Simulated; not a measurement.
**Pressure series in LaFeAsO**

Consider LaFeAsO (space group P4/nmm, No. 129; a = 3.9664 Å, c = 8.4764 Å; non-magnetic).

Cell and atoms are relaxed at each pressure.

The values are results of PBEsol (PAW; 420 eV plane waves; without spin-orbit coupling), not measurements.

Notes on the quantities. enthalpy: H = E + PV relative to the base's energy.

```csv
change,lattice parameter a,enthalpy
base,396.6 pm,–
pressure −2 GPa,398.4 pm,-0.21 eV/atom
pressure −1 GPa,397.5 pm,-0.10 eV/atom
pressure 0.3 GPa,396.5 pm,+0.03 eV/atom
pressure 0.7 GPa,396.1 pm,+0.07 eV/atom
pressure 1.5 GPa,395.5 pm,+0.15 eV/atom
pressure 3 GPa,394.3 pm,+0.31 eV/atom
pressure 5 GPa,393.0 pm,+0.51 eV/atom
pressure 7.5 GPa,391.5 pm,+0.75 eV/atom
pressure 10 GPa,390.3 pm,+1.00 eV/atom
```

Load acts through the strain it causes; cell and atoms are relaxed under it. Stability against distortions was not tested. No other phases were tried under pressure. Seeded moments were not kept for the base. No Hubbard U is applied and the magnetic state is the run's own (LaFeAsO not spin-polarised; LaFeAsO non-magnetic); other magnetic orders, which need larger cells, were not tried and can change the gap. The base started in P2_1/c and relaxed to P4/nmm at this level. The final runs are not spin-polarised.
